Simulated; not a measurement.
# Thermal expansion of zinc blende CdSe

Method: quasi-harmonic approximation, PBEsol functional, plane-wave PAW; phonon mesh 5×5×5, k mesh 10×10×10. The cell was generated from a structure type, relaxed within its symmetry, and need not be the phase found at ambient conditions. Dynamical quadrupoles are not included in the interpolation of the phonons between the solved wave vectors.

```
T (K)  α_L (10⁻⁶/K)  C_P (J/mol/K)  bulk modulus B_T (GPa)     γ
-----  ------------  -------------  ----------------------  ----
100             1.1           37.6                    50.6  0.16
200             3.8           46.2                    49.3  0.42
300             4.7           48.3                    47.9  0.47
400             5.2           49.1                    46.5  0.50
500             5.5           49.5                    45.2  0.52
600             5.9           49.7                    43.9  0.54
700             6.3           49.9                    42.6  0.55
800             6.6           50.1                    41.4  0.57
```

* **conventional lattice constants at 300 K**: a = 6.091 Å
* **entropy at 300 K**: 86.8 J/(mol K)
* **adiabatic bulk modulus at 300 K**: 48.0 GPa
* **bulk modulus without vibrations**: 52.1 GPa
* **zero-point volume expansion**: 0.32 %

Zero-point expansion is included. Terms beyond the volume dependence of harmonic modes are not.

The crystal is held in this phase throughout; melting and phase transitions are not modelled.

The PAW data sets were generated under PBE and serve the other functionals too.
